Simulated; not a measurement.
Troubleshooting the program: a failed run on Y (Fm-3m, 1 atom in the cell). The aim is a self-consistent single point with DFT, r2SCAN, plane waves, default PAW files made with PBE.

Cell that was meant: a = 3.6032 Å, b = 3.6032 Å, c = 3.6032 Å, α = 60.00°, β = 60.00°, γ = 60.00°.

Part of the input:

Input:
```yaml
    - [2.547858, 0.000000, 2.547858]
    - [2.547858, 2.547858, 0.000000]
  atoms:
    - { symbol: Y., position_ang: [0.000000, 0.000000, 0.000000] }
kpoints:
  mp_grid: { grid: [8, 8, 8] }
hamiltonian:
```

Output (repeated stretches shortened):

```
Error: YAML parse error: error: line 7 column 17: `Y.` is not an element symbol (H … Og, case-exact)
 --> <input>:7:17
  |
5 |     - [2.547858, 2.547858, 0.000000]
6 |   atoms:
7 |     - { symbol: Y., position_ang: [0.000000, 0.000000, 0.000000] }
  |                 ^ `Y.` is not an element symbol (H … Og, case-exact)
8 | kpoints:
9 |   mp_grid: { grid: [8, 8, 8] }
  |
```

**Question.** From the messages shown, name the fault and mend the input.

**Answer.** The fault is a mistyped element symbol. The symbol names no element. To fix it, correct the symbol. The program stopped before any SCF iteration.

An input that runs soundly differs in these lines (not the only fix; some lines may just follow from the change or write a value another way):
```diff
-    - { symbol: Y., position_ang: [0.000000, 0.000000, 0.000000] }
+    - { symbol: Y, position_ang: [0.000000, 0.000000, 0.000000] }
```

With that input, the run converged in 5 iterations: free energy E − TS (on the zero of these files) -3859.6614 eV; Fermi level (on the code's own zero) 9.37 eV; pressure -0.29 GPa (DFT, r2SCAN, plane waves, default PAW files made with PBE).

On the sound input: the starting cell was generated: these elements placed on a structure prototype, without a prior relaxation; it need not be a known phase or ordering of this composition. The program's pressure includes its estimate of the finite-basis (Pulay) stress.
